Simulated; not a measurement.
Space group F-43m (No. 216); a = b = c = 6.2251 Å, α = β = γ = 90.00°

```csv
atom,site,symmetry,x,y,z
Sb,4d,-43m,0.7500,0.7500,0.7500
Al,4a,-43m,0.0000,0.0000,0.0000
```
(The calculation used a cell of 2 atoms; values per cell refer to that cell.)

Dynamical quadrupoles are not included in the interpolation of the phonons between the solved wave vectors. Spin-orbit coupling is not included. Unless called populations, κ holds the coherence term between modes besides the Boltzmann populations.

Question: Estimate the lattice thermal conductivity at 300 K from the linearised phonon Boltzmann equation (three-phonon plus isotope scattering), PBE (third-order constants from a 54-atom supercell out to 5.7 Å, harmonic mesh 6×6×6, k mesh 6×6×6, scattering mesh 15×15×15).

Answer: κ = 93 W/(m K). The result is for a perfect infinite crystal and omits four-phonon processes.

Computed at 300 K against measurement: lattice thermal conductivity 92.5 computed, 56 measured W/(m K) (+65 %; Cormac Toher, Corey Oses, Jose J. Plata et al., Physical Review Materials (2017), arXiv:1611.05714).

The program is a first-principles code.
